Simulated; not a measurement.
# Cu3N, response to strain

The parent structure is Cu$_{3}$N (space group Pm-3m, No. 221; a = 3.7649 Å). Axes: x, y, z lie along the cube axes.

Strains are applied to the cell and any free atomic positions relax; under biaxial strain the out-of-plane vector relaxes too.

Method: PBEsol, PAW, 420 eV (spin-orbit coupling left out).

Candidates:
(a) biaxial strain −3.00 %, plane normal [001], relaxed out of plane
(b) biaxial strain −0.60 %, plane normal [001], relaxed out of plane
(c) biaxial strain −1.80 %, plane normal [001], relaxed out of plane
(d) biaxial strain −2.40 %, plane normal [001], relaxed out of plane
(e) biaxial strain −1.20 %, plane normal [001], relaxed out of plane

Notes on the quantities. energy relative to the base: free energy F.

Task: Order them by energy relative to the base, lowest first.

Result: (b) biaxial strain −0.60 %, plane normal [001], relaxed out of plane (+1.0 meV/atom), (e) biaxial strain −1.20 %, plane normal [001], relaxed out of plane (+4.0 meV/atom), (c) biaxial strain −1.80 %, plane normal [001], relaxed out of plane (+9.1 meV/atom), (d) biaxial strain −2.40 %, plane normal [001], relaxed out of plane (+17 meV/atom), (a) biaxial strain −3.00 %, plane normal [001], relaxed out of plane (+26 meV/atom)

No phonon test of stability was made. The final runs are not spin-polarised.
